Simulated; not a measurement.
Starting structure for the (320) surface of fcc La in its 1x1 cell, outermost plane spacing 0.73 Å in the ideal cut.

```xyz
15
Lattice="5.2852 0.0000 0.0000 -2.6426 9.5280 0.0000 0.0000 0.0000 26.5000" Properties=species:S:1:pos:R:3 pbc="T T T"
La     0.0000     3.6646     8.1196
La     0.0000     7.3292     8.8525
La     2.6426     1.4658     9.5854
La     2.6426     5.1304    10.3183
La     2.6426     8.7951    11.0512
La     0.0000     2.9317    11.7842
La     0.0000     6.5963    12.5171
La     2.6426     0.7329    13.2500
La     2.6426     4.3975    13.9829
La     2.6426     8.0621    14.7158
La     0.0000     2.1988    15.4488
La     0.0000     5.8634    16.1817
La     2.6426     0.0000    16.9146
La     2.6426     3.6646    17.6475
La     2.6426     7.3292    18.3804
```

Level of theory: PBE (plane waves to 420 eV, PAW).

Set-up: 15 atoms, 10.3 Å thick at the start (thin: gaps and levels are the slab's own); mesh 8x4x1; 0.1 eV smearing; dipole correction on; all atoms relaxed; held to the part of the start's symmetry that mesh and held atoms allow; no spin, no spin-orbit, no U.

Which atoms move most when this structure relaxes, how far, and what energy is gained?

the energy falls by 0.13 eV. Moves over a fifth of the largest (Å, atoms counted from 1):

| atom | Δx | Δy | Δz |
|---|---|---|---|
| La1 | 0.00 | 0.01 | 0.25 |
| La15 | 0.00 | -0.01 | -0.25 |
| La3 | 0.00 | 0.08 | 0.20 |
| La13 | 0.00 | -0.08 | -0.20 |
| La2 | 0.00 | -0.07 | 0.07 |
| La14 | 0.00 | 0.07 | -0.07 |
| La4 | 0.00 | 0.02 | 0.05 |
| La12 | 0.00 | -0.02 | -0.05 |
| La5 | 0.00 | 0.02 | -0.05 |
| La11 | 0.00 | -0.02 | 0.05 |

Path of the relaxation:

| step | E − E_final (eV) | largest force component (eV/Å) |
|---|---|---|
| 1 | 0.134 | 0.294 |
| 2 | 0.034 | 0.139 |
| 4 | 0.002 | 0.022 |
| 5 | 0.000 | 0.008 |
